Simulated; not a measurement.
H2S on the (0001) surface of 4H silicon carbide (H on every top atom; a constructed slab, bottom: 1 H on 1 bottom sites), one in a cell of 33 Å², energies for each. Energies are against H2S(g), without zero-point or thermal terms; each row is named by its start.

Host crystal: 4H silicon carbide, with a band gap (PBE, scalar-relativistic without spin-orbit coupling).

Computed with PBE with D3(BJ) dispersion (plane waves to 420 eV, PAW).

Slab: 43 atoms, 10.8 Å thick at the start with caps and adatoms under the adsorbate (thin: gaps and levels are the slab's own); k 4x4x1, smearing 0.01 eV, dipole-corrected; 20 atoms held, the rest relaxed; each run with such symmetry as its start has; no spin, no spin-orbit, no U.

A negative adsorption energy means that the adsorbate is more stable on the surface than in its reference. Starts that drift may end in the same place. Heights count from the host atoms within 0.3 Å of the top one.

```
starting site                       E_ads (eV)  height (Å)  nearest host atom (Å)                     bonded to  change of the vacuum step (eV)  lateral drift (Å)
----------------------------------  ----------  ----------  ---------------------  ----------------------------  ------------------------------  -----------------
top H                                    -0.16        2.78                 H 3.09  none within bonding distance                            0.73                1.3
hollow H-H-H over C at depth 2.1 Å       -0.16        2.80                 H 3.30  none within bonding distance                            0.60                0.1
hollow H-H-H over C at depth 7.2 Å       -0.17        2.72                 H 3.21  none within bonding distance                            0.33                0.2
bridge H-H (span 3.1 Å)                  -0.18        2.60                 H 2.94  none within bonding distance                            0.01                0.5
```
